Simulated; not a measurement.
# Mo: response to strain

Start from Mo in the bcc (W type) structure (space group Im-3m, No. 229; a = 3.161 Å; relaxed with 0.1 eV smearing). Axes: x, y, z lie along the cube axes.

Strains are applied to the cell and any free atomic positions relax.

Calculations: PBE (PAW; 420 eV plane waves; no spin-orbit coupling).

Notes on the quantities. energy relative to the base: free energy F; pressure: mean of the normal stresses, compression positive.

| variant | energy relative to the base | pressure | shortest interatomic distance |
|---|---|---|---|
| base | 0 meV/atom | 0.0 GPa | 2.738 Å |
| tensor shear ε_xy = +1.43 % | +4.0 meV/atom | 0.2 GPa | 2.712 Å |
| tensor shear ε_xy = +0.57 % | +0.6 meV/atom | 0.0 GPa | 2.727 Å |
| tensor shear ε_xy = +1.14 % | +2.5 meV/atom | 0.1 GPa | 2.717 Å |
| tensor shear ε_xy = +2.00 % | +7.8 meV/atom | 0.3 GPa | 2.701 Å |
| tensor shear ε_xy = +1.71 % | +5.7 meV/atom | 0.2 GPa | 2.707 Å |
| tensor shear ε_xy = +0.86 % | +1.4 meV/atom | 0.1 GPa | 2.722 Å |
| tensor shear ε_xy = +0.29 % | +0.2 meV/atom | 0.0 GPa | 2.732 Å |

No phonon test of stability was made. All final runs are without spin polarisation.
